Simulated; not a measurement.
Consider CdS in the zinc blende structure (space group F-43m, No. 216).

```yaml
crystal:
  lattice:
    - [0.00000, 2.91212, 2.91212]
    - [2.91212, 0.00000, 2.91212]
    - [2.91212, 2.91212, 0.00000]
  atoms:
    - { symbol: Cd, position: [0.00000, 0.00000, 0.00000] }
    - { symbol: S, position: [0.25000, 0.25000, 0.25000] }
```

Cartesian axes are those of the cell as printed.

Calculations: Kohn–Sham DFT with the PBEsol functional, run with PAW and 420 eV plane waves, spin-orbit coupling left out.

Before the change:

| Property | Result |
|---|---|
| Band gap | 1.01 eV |
| Valence-band top at Γ | 0.00, 0.00, 0.00 eV |

The change: tensor shear ε_xy = +1.43 % (engineering shear γ = 0.0286), atoms relaxed at fixed cell.

Q: What does the calculation give for the band gap after the change?

A: The band gap shrinks by 0.06 eV, from 1.01 eV to 0.95 eV.

Q: Estimate the effect on the valence-band top at Γ.

A: The valence-band top at Γ (three highest levels, from the VBM) changes from 0.00, 0.00, 0.00 eV to 0.00, -0.06, -0.11 eV.

Q: What does the calculation give for the energy relative to the base after the change?

A: The energy increases by 1.7 meV/atom.

The cells carry an imposed strain or load. No phonon test of stability was made.
